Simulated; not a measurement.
Start of a relaxation of bismuthene on bismuthene on bismuthene on bismuthene (facing Bi atop Bi, which symmetry holds and which is mostly a maximum against sliding; bismuthene a predicted or substrate-bound sheet, here free):

```xyz
8
Lattice="4.2788 0.0000 0.0000 -2.1394 3.7055 0.0000 0.0000 0.0000 35.0100" Properties=species:S:1:pos:R:3 pbc="T T T"
Bi     0.0000     2.4703     9.0000
Bi     2.1394     1.2352    10.7400
Bi     2.1394     1.2352    14.0900
Bi     0.0000     0.0000    15.8300
Bi    -2.1394     3.7055    19.1800
Bi     0.0000     2.4703    20.9200
Bi     0.0000     2.4703    24.2700
Bi     2.1394     1.2352    26.0100
```

Level of theory: PBE+D3(BJ) (plane waves to 420 eV, PAW). No spin–orbit coupling. Its k-point mesh 9×9×1, Fermi–Dirac width 0.01 eV. A dipole correction is on.

Held fixed: the whole cell; free forces relaxed under 0.012 eV/Å.

### Question
What does it relax into, and how much energy is released?

### Answer
The energy falls by 0.052 eV, and the end has space group P-3m1, which the start had and the run cannot lower; the largest move of an atom within the cell is 0.335 Å (Bi1).

```xyz
8
Lattice="4.2788 0.0000 0.0000 -2.1394 3.7055 0.0000 0.0000 0.0000 35.0100" Properties=species:S:1:pos:R:3 pbc="T T T"
Bi     0.0000     2.4703     8.6655
Bi     2.1394     1.2352    10.4104
Bi     2.1394     1.2352    14.0073
Bi     0.0000     0.0000    15.7517
Bi    -2.1394     3.7055    19.2583
Bi     0.0000     2.4703    21.0027
Bi     0.0000     2.4703    24.5995
Bi     2.1394     1.2352    26.3445
```
